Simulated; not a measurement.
## Ga(P,As,Sb): Ga8As4P3Sb

A 16-atom cell of Ga(P,As,Sb) started in the zinc blende structure, site fractions P 0.375, As 0.500, Sb 0.125, short-range order -0.12 in the first shell of the mixed sites (0 is random, a negative value favours unlike neighbours), space group Cm at the end.

The mixing enthalpy is taken against the end members in the zinc blende type, relaxed in the same cell and mesh.

Level of theory: PBE (plane waves to 420 eV, PAW). Spin–orbit coupling is left out; with elements this heavy it can move edges by tenths of an eV. Its k-point mesh 4×4×4, Fermi–Dirac width 0.01 eV.

The volume per atom is 23.35 Å³. The As–Ga bonds comes out as 2.483 Å on average, from 2.448 to 2.524 (16). The Ga–P bonds is 2.432 Å on average, from 2.393 to 2.466 (12), the Ga–Sb bonds is 2.581 Å on average, from 2.570 to 2.592 (4) and the mixing enthalpy per site of the mixed sublattice is 69 meV. The departure of the mean lattice parameter from Vegard's line comes out as under 0.15 %, inside the noise of the relaxations and the PBE gap over the mesh and listed points off it is 0.11 eV.

```xyz
16
Lattice="0.0029 5.7157 5.7157 5.7194 0.0016 5.7170 5.7194 5.7170 0.0016" Properties=species:S:1:pos:R:3 pbc="T T T"
Ga    -0.0203    -0.0294    -0.0294
Ga     2.9403     2.8397     0.0826
Ga     2.9403     0.0826     2.8397
Ga     5.6130     2.8105     2.8105
Ga     0.0369     2.8878     2.8878
Ga     2.8550     5.6553     2.8576
Ga     2.8550     2.8576     5.6553
Ga     5.6655     5.7712     5.7712
As     1.4340     1.4295     1.4295
P      4.2912     4.2835     1.4312
P      4.2912     1.4312     4.2835
Sb     7.1487     4.2873     4.2873
P      1.4324     4.2850     4.2850
As     4.2878     7.1473     4.2842
As     4.2878     4.2842     7.1473
As     7.1494     7.1483     7.1483
```
